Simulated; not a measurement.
Band offset of MgO/ZnO (11-20) on GaN by the potential line-up, from a (11-20) superlattice of 6 layers of MgO and 4 of ZnO (both in the wurtzite type), in-plane lattice that of GaN; the cell holds Mg12O20Zn8 (MgO held in this type, which need not be the stable form). Offsets are the edge of ZnO less that of MgO.

Methods: PBE (plane waves to 420 eV, PAW); HSE06 (plane waves to 420 eV, PAW). Geometries and values that name no level are of the first. No spin–orbit coupling; PBE gaps are too small against experiment. Its k-point mesh 4×5×2, Fermi–Dirac width 0.01 eV. HSE06 ran on meshes of its own (4×4×6); its edges and gaps are taken over the mesh and over extra points off it, mostly where PBE has its edges.

| quantity (eV) | MgO | ZnO |
|---|---|---|
| valence edge over the bulk's mean potential (HSE06) | 1.050 | 1.972 |
| conduction edge over the same (HSE06) | 6.178 | 4.396 |

In the superlattice the mean electrostatic potential energy in ZnO lies +0.296 eV against that in MgO (PBE).

Q: Work out the offsets and the type of alignment.

A: Valence: 1.972 − (1.050) + (+0.296) = +1.22 eV. Conduction: 4.396 − (6.178) + (+0.296) = -1.49 eV. The junction is type I (straddling).
